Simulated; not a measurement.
# Response to strain in Pt

Base system: Pt in the fcc (Cu type) structure (space group Fm-3m, No. 225; a = 3.9721 Å; relaxed with 0.1 eV smearing). Axes: x, y, z lie along the cube axes.

Strains are applied to the cell and any free atomic positions relax; under biaxial strain the out-of-plane vector relaxes too.

Computed with PBE/PAW, no SOC.

| biaxial strain, plane normal [111], relaxed out of plane (%) | out-of-plane strain (%) |
|---|---|
| -2.5 | 3.04 |
| -2.08 | 2.51 |
| -1.67 | 2.01 |
| -1.25 | 1.49 |
| -0.83 | ? |
| -0.42 | 0.49 |
| 0 | 0.00 |

Fit ε⊥ = −νε + γε² (strains in %) to the rows shown and predict the withheld row.

Least squares on the printed values gives ν = 1.17 (the biaxial Poisson response) and γ = 0.019 (largest residual 0.01 %); this predicts 0.98 %, and the run gives 0.98 %, in agreement.

No phonon test of stability was made. The final runs are not spin-polarised.
